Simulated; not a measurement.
Checking a run of the unnamed code on LiNbO3 (R3c, 10 atoms in the cell). The aim is a self-consistent single point with DFT, LDA (PW92), plane waves, PAW files made with PBE.

The input file:

Unnamed-code input:
```yaml
# LiNbO3
crystal:
  lattice:
    - [2.59846500, 1.50022400, 4.57488400]
    - [-2.59846500, 1.50022400, 4.57488400]
    - [0.00000000, -3.00044900, 4.57488400]
  atoms:
    - { symbol: Li, position_ang: [-0.00000000, -0.00000029, 3.94583745] }
    - { symbol: Li, position_ang: [0.00000000, -0.00000079, 10.80816345] }
    - { symbol: Nb, position_ang: [-0.00000000, -0.00000001, 0.17567555] }
    - { symbol: Nb, position_ang: [0.00000000, -0.00000051, 7.03800155] }
    - { symbol: O, position_ang: [1.57337056, 0.24318595, 5.71855925] }
    - { symbol: O, position_ang: [-0.99729087, 1.24098515, 5.71855925] }
    - { symbol: O, position_ang: [-0.57607969, -1.48417235, 5.71855925] }
    - { symbol: O, position_ang: [0.57607969, 1.51627615, 8.00600125] }
    - { symbol: O, position_ang: [-1.60117413, -0.25923935, 8.00600125] }
    - { symbol: O, position_ang: [1.02509444, -1.25703855, 8.00600125] }
basis:
  ecutwfc: 420.0 eV
  ecutrho_ratio: 2
kpoints:
  mp_grid:
    grid: [5, 5, 5]
hamiltonian:
  xc: lda
  pseudopotentials:
    paw: { folder: ./paw }
    kind: paw
scf:
  occupations:
    method: fermi_dirac
    width: 0.1 eV
output:
  forces: true
  eigenvalues: true
  stress: true
```

Log, with long lists cut:

```
WARN basis.ecutrho_ratio = 2 (ecutrho = 840 eV) is below the records' recommended cutoff
settings of this run that can trade accuracy for cost: basis.ecutrho_ratio < 4. Do not mix this run's numbers with those of runs without the same settings …
   [... lines left out ...]
Pseudopotentials: kind: paw
Pseudopotential: Li, paw, valence charge 3
Pseudopotential: Nb, paw, valence charge 13
Pseudopotential: O, paw, valence charge 6
Crystal: 10 atoms, lattice volume = 107.005 Å³
Basis set: ecut = 420 eV, 2109 PW (Γ)
Bands: 44, of which v1, the nominal top of the filled ones, is band 34 counted from 1 (33 counted from 0)
Symmetry: 6 space group operations
Space group: R3c (ITA 161), of the structure as read, at distance tolerance 4.7e-5 Å
k-points: 19 of 125 (time reversal used)
PAW frozen core: Nb, regenerated for the run's functional, and the local potential with it
PAW frozen core: O, regenerated for the run's functional, and the local potential with it
Initial density: superposition of atomic densities (chi_scale 0.1, normalization cell, long waves kept (reshape's long-wave potential 0.00 eV rms))
Initial wavefunctions: pseudopotential atomic-orbital guess
Eigensolver: davidson
Functional: x = slater, c = lda
SCF iter   1: F=—  HF=-12632.895209 eV  |F-HF|=—  |Δ(HF+E_count)|=         —  Δρ=8.60e-2  dr2=7.62e0  ethr=3.10e-3  ⟨swp⟩=6.3  Hψ=3473  notcnv=0
all-band conjugate gradients solve this SCF's bands
preconditioner: auto → Resta (q_TF=auto, 2.530 Å⁻¹)
SCF iter   2: F=—  HF=-12631.520382 eV  |F-HF|=—  |Δ(HF+E_count)|=    1.37e0  Δρ=4.39e-2  dr2=8.22e-1  ethr=3.10e-3  ⟨swp⟩=2.2  Hψ=1581  notcnv=0  defer=64
   [... lines left out ...]
SCF iter   6: F=—  HF=-12631.341357 eV  |F-HF|=—  |Δ(HF+E_count)|=   1.07e-4  Δρ=1.26e-4  dr2=1.82e-5  ethr=1.48e-6  ⟨swp⟩=2.0  Hψ=1375  notcnv=0  defer=64
SCF iter   7: F=—  HF=-12631.341356 eV  |F-HF|=—  |Δ(HF+E_count)|=   8.77e-7  Δρ=3.05e-5  dr2=1.06e-6  ethr=2.67e-8  ⟨swp⟩=2.8  Hψ=1513  notcnv=0  defer=64
SCF iter   8: F=-12631.341356 eV  HF=-12631.341356 eV  |F-HF|=5.13e-9  |Δ(HF+E_count)|=   5.61e-8  Δρ=4.92e-6  dr2=3.30e-8  ethr=1.47e-10  ⟨swp⟩=11.6  Hψ=3639  notcnv=0
SCF 1 converged in 8 iterations: F = -12631.341356 eV  dr2 = 3.30e-8
Free energy (F): -12631.341356 eV
Internal energy: -12631.341356 eV  (E = F + TS)
E sigma→0 (E₀):  -12631.341356 eV
Entropy (-TS):   -0.000000 eV (-0.000 meV/atom)
Fermi energy:    8.500748 eV
--- Forces (eV/Å), atoms counted from 1 ---
  atom   1  Li     0.00000000    -0.00000000     0.10032935
  atom   2  Li     0.00000000    -0.00000000     0.10032935
  atom   3  Nb    -0.00000000    -0.00000000     0.13131083
  atom   4  Nb     0.00000000    -0.00000000     0.13131083
  atom   5  O     -0.11435292    -0.38773210    -0.07720201
  atom   6  O      0.39296231     0.09483352    -0.07720199
  atom   7  O     -0.27860939     0.29289859    -0.07720199
   [... lines left out ...]
  P = ⅓ Tr σ = -2.2405 GPa (-22.405 kbar)
  The stress holds the Pulay correction, which leaves out the density cutoff's part. Without it, at fixed plane waves, as pw.x and ABINIT print it …
settings of this run that can trade accuracy for cost: basis.ecutrho_ratio < 4. Do not mix this run's numbers with those of runs without the same settings …
```

Problem. Can these results be used? Check the input.

Solution. The run is not sound. The fault is a density cutoff or grid that is too coarse. The charge density holds wave vectors up to twice those of the orbitals (four times the energy cutoff), and augmentation charges need more still. To fix it, restore the density cutoff. The run converged in 8 iterations without an error; against the sound input the free energy goes down by 2.0 meV/atom, the pressure goes from -2.66 to -2.24 GPa, the largest force hardly changes (0.408 to 0.412 eV/Å) and the gap on the mesh stays at 3.072 eV. The full log also holds (shortened here): “WARN basis.ecutrho_ratio = 2 (ecutrho = 840 eV) is below the records' recommended cutoff”. At a fixed set of plane waves, without the program's Pulay estimate, the pressure is -2.79 GPa against -3.21 GPa.

An input that runs soundly differs in these lines (not the only fix; some lines may just follow from the change or write a value another way):
```diff
-  ecutrho_ratio: 2
```

With that input, the run converged in 8 iterations: free energy E − TS (on the zero of these files) -12631.3216 eV; gap on the k-point mesh 3.07 eV; pressure -2.66 GPa; largest force (vector length) 0.408 eV/Å (DFT, LDA (PW92), plane waves, PAW files made with PBE).

On the sound input: the starting cell was generated: these elements placed on a structure prototype, without a prior relaxation; it need not be a known phase or ordering of this composition. Its lattice was rescaled by a random factor within 2.5 % of one. The unnamed code's pressure includes its estimate of the finite-basis (Pulay) stress. Without the estimate this run gives -3.21 GPa.
